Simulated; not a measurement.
**SiO2 (Fd-3m, No. 227, 6 atoms in the cell; start mp-8352; a measured phase of this formula has another space group)**

Calculation: PBEsol (plane waves, PAW).

Settings: plane-wave cutoff 520 eV, 8×8×8 k mesh, Fermi–Dirac smearing 0.01 eV, scalar-relativistic PAW data made under PBE.

Cell (relaxed at this level):

O2Si is modelled in the cubic space group Fd-3m, origin choice 1 (No. 227), Pearson symbol cF24. Cell: a = 7.431 Å, b = 7.431 Å, c = 7.431 Å, α = 90.00°, β = 90.00°, γ = 90.00°. Si on 8b is coordinated by 4 O at 1.609 Å (tetrahedral). O on 16d sees 2 Si at 1.609 Å (linear). (Neighbours: up to the widest gap in distance over summed covalent radii, below 1.35, at either atom.)
(The calculation used a cell of 6 atoms; values per cell refer to that cell.)

```
Quantity   Result
--------  -------
band gap  5.49 eV
```

The computed numbers hold no vibrational or temperature effects.

A start named mp-… is a Materials Project structure, which need not be a measured phase.
